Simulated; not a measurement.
Step 2 of the relaxation of H interstitial started on Se in monolayer 1H WSe2, charge 0: positions (Å) and forces (eV/Å). Level of theory: PBE, PAW (plane waves to 420 eV). 3×3×1 Γ-centred k-points, spin-polarised from a moment of 1 μB. The relaxation began from host sites, with small random moves. Other starts of this defect can end lower.

```
49
Lattice="13.2809 0.0000 0.0000 -6.6404 11.5016 0.0000 0.0000 0.0000 20.0000" Properties=species:S:1:pos:R:3:forces:R:3 pbc="T T T"
W      0.0017     1.8026     9.9800   -0.2442    0.8763    0.2930
Se     1.6575     0.9773    11.7032   -0.3696   -0.6455   -0.3965
Se     1.6577     0.9430     8.2595   -0.1246   -0.1984    0.0396
W     -1.6772     4.8256    10.0045   -0.2960   -0.2874   -0.2349
Se    -0.0429     3.7782    11.6238    0.2328    0.1114    0.3373
Se    -0.0236     3.7981     8.3559    0.1564   -0.0923   -0.0687
W     -3.3190     7.6763     9.9771   -0.0586    0.0480    0.2506
Se    -1.6634     6.7361    11.6679    0.1322    0.0462    0.1206
Se    -1.6629     6.7142     8.3054    0.1932    0.1692   -0.0201
W     -5.0636    10.5539    10.0021    0.9393    0.4317    0.4831
Se    -3.3762     9.5804    11.6904    0.3548    0.1130   -0.3348
Se    -3.3549     9.6275     8.3338    0.0967   -0.0930    0.0859
W      3.2509     1.8669    10.0132    0.7298    0.7016   -0.2974
Se     5.0275     0.9900    11.6216   -0.2869   -0.2319    0.6727
Se     4.9869     0.9992     8.3528   -0.0518   -0.2531   -0.0380
W      1.6739     4.7448    10.0124    0.1957    0.3630   -0.1203
Se     3.3654     3.8037    11.7144   -0.2286    0.2540   -0.4545
Se     3.3474     3.8034     8.3139   -0.1465    0.0091    0.4565
W      0.0071     7.6797     9.9920    0.0510   -0.1740   -0.1150
Se     1.6892     6.7130    11.6558   -0.1790   -0.1467    0.0179
Se     1.6759     6.6836     8.3279   -0.1163   -0.0170    0.0808
W     -1.6627    10.5537    10.0121   -0.1139   -0.1007   -0.1404
Se     0.0425     9.6018    11.6510   -0.1622    0.0161    0.1900
Se     0.0060     9.6178     8.3389    0.0591   -0.0648   -0.1095
W      6.7008     1.9335    10.0062    0.0176    0.2431   -0.4242
Se     8.3419     0.9693    11.7000   -0.1111    0.0725   -0.1972
Se     8.3244     0.9858     8.2811   -0.0639   -0.0798    0.2112
W      5.0105     4.8201    10.0027   -0.2389   -0.3958   -0.1725
Se     6.6674     3.8572    11.6712    0.0121    0.0273    0.0986
Se     6.6830     3.8506     8.3188   -0.2058    0.0529    0.1503
W      3.3380     7.6921     9.9816    0.0529   -0.2501    0.1504
Se     4.9868     6.7321    11.6789   -0.1127   -0.1154   -0.0705
Se     4.9772     6.7112     8.2916    0.0366   -0.0123    0.1214
W      1.7071    10.5841     9.9912   -0.2739   -0.1505   -0.1343
Se     3.3559     9.6162    11.6730   -0.0342   -0.1464   -0.2560
Se     3.3486     9.5972     8.3067   -0.0380    0.0695   -0.0543
W      9.9535     1.9566     9.9796   -0.0047   -0.4273    0.1974
Se    11.5443     0.9264    11.7182    0.4848    0.2174   -0.6034
Se    11.5920     0.9573     8.2828    0.1758    0.1005    0.1011
W      8.3212     4.8374    10.0030   -0.1445   -0.2418   -0.0613
Se     9.9474     3.8433    11.6838    0.1787    0.1977   -0.0432
Se     9.9446     3.8731     8.3066    0.2497    0.0206    0.0697
W      6.6434     7.6422     9.9839   -0.0161    0.4413    0.1181
Se     8.3147     6.7489    11.6832    0.0091   -0.1812   -0.0850
Se     8.3138     6.7249     8.2969   -0.0233   -0.0023   -0.0038
W      5.0203    10.5572     9.9690   -0.5088   -0.3583    0.5780
Se     6.6000     9.5250    11.7383    0.0737    0.2727   -0.6927
Se     6.6708     9.5787     8.3013   -0.3248   -0.2293   -0.1197
H      1.6851     0.9622    13.2838    0.0468    0.0399    0.4234
```

The cell's energy here lies 0.76 eV above the relaxed end, reached after 16 steps.
